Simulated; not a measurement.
Take Ba in the bcc (W type) structure (space group Im-3m, No. 229; a = 5.024 Å; relaxed with 0.1 eV smearing) as the base. Axes: x, y, z lie along the cube axes.

Calculations: Kohn–Sham DFT with the PBE functional, run with PAW and 420 eV plane waves, scalar-relativistic without spin-orbit coupling.

Strains are applied to the cell and any free atomic positions relax.

One change was made to it. Results:

| quantity | base | after |
|---|---|---|
| pressure (mean of the normal stresses, compression positive) | 0.0 GPa | -0.1 GPa |
| energy relative to the base (free energy F) | 0 meV/atom | +3.5 meV/atom |

### Question
Which of these changes matches the shifts?
(A) strain tensor (xx, yy, zz, yz, xz, xy) = (+1.24, +0.83, −0.69, −1.69, −0.49, +0.95) %
(B) isotropic strain −5.22 %
(C) tensor shear ε_xy = +0.97 %

### Answer
A, strain tensor (xx, yy, zz, yz, xz, xy) = (+1.24, +0.83, −0.69, −1.69, −0.49, +0.95) %. For comparison, the energy relative to the base in the other runs: isotropic strain −5.22 % gives +46 meV/atom; tensor shear ε_xy = +0.97 % gives +0.8 meV/atom.

Whether these cells are dynamically stable was not tested. The base started in Cmcm and relaxed to Im-3m at this level.
